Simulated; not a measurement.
The starting structures come from a database of crystals and need not be the phases stable at ambient conditions.

Evanescent states of K2MgCl4 (I4/mmm, not sure to be the ambient phase, 7 atoms a cell, 27.1 Å³ an atom) along the normal of (001)

Computed with r2SCAN (plane waves, PAW).

No gap correction and no spin-orbit coupling.

Energies count from the valence-band top; κ is the least over a 6×6 mesh across the current.

```tsv
E (eV)	κ (1/Å)	where
0.13	0.202	off Γ
0.39	0.330	off Γ
0.65	0.371	Γ
0.91	0.395	Γ
1.17	0.413	Γ
1.43	[?]	Γ
1.69	[?]	Γ
1.95	[?]	Γ
2.21	[?]	Γ
2.47	[?]	Γ
2.73	[?]	Γ
2.99	[?]	Γ
3.25	[?]	Γ
3.51	[?]	Γ
3.77	[?]	Γ
4.03	[?]	Γ
4.29	[?]	Γ
4.55	0.326	Γ
4.81	0.294	Γ
5.07	0.254	Γ
5.33	0.200	Γ
5.59	0.113	Γ
```

### Question
Fill in the missing entries.

### Answer

- 1.43, κ (1/Å): 0.426
- 1.69, κ (1/Å): 0.434
- 1.95, κ (1/Å): 0.439
- 2.21, κ (1/Å): 0.441
- 2.47, κ (1/Å): 0.439
- 2.73, κ (1/Å): 0.435
- 2.99, κ (1/Å): 0.429
- 3.25, κ (1/Å): 0.420
- 3.51, κ (1/Å): 0.408
- 3.77, κ (1/Å): 0.393
- 4.03, κ (1/Å): 0.375
- 4.29, κ (1/Å): 0.353
